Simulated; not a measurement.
Base system: Zr in the hcp (Mg type) structure (space group P6_3/mmc, No. 194; a = 3.2304 Å, c = 5.1788 Å; relaxed with 0.1 eV smearing). Axes: x lies along a and z along c of the hexagonal cell.

(Cell as relaxed with PBE.)

Levels (PAW): PBE (420 eV, spin-orbit coupling left out); r2SCAN (500 eV, no spin-orbit coupling).

Each level relaxes its own structure.

```tsv
base	PBE	r2SCAN
volume per atom	23.40 Å³	23.51 Å³
lattice parameter a	3.230 Å	3.244 Å
band gap	zero	zero
```

The change: strain tensor (xx, yy, zz, yz, xz, xy) = (−0.71, −0.48, −0.12, −1.32, −0.82, +0.10) %; the atoms relax in the strained cell.

```csv
quantity,PBE,r2SCAN
energy relative to the base (free energy F),+3.0 meV/atom,+3.5 meV/atom
shortest interatomic distance,3.141 Å,3.137 Å
"pressure (mean of the normal stresses, compression positive)",1.2 GPa,1.3 GPa
```

PBE's energy relative to the base lies 0.5 meV/atom below r2SCAN's; PBE's shortest interatomic distance lies 0.004 Å above r2SCAN's (0.1 %). Neither level is exact; r2SCAN is the comparison here, not a measurement.

No phonon test of stability was made. The final runs are not spin-polarised.
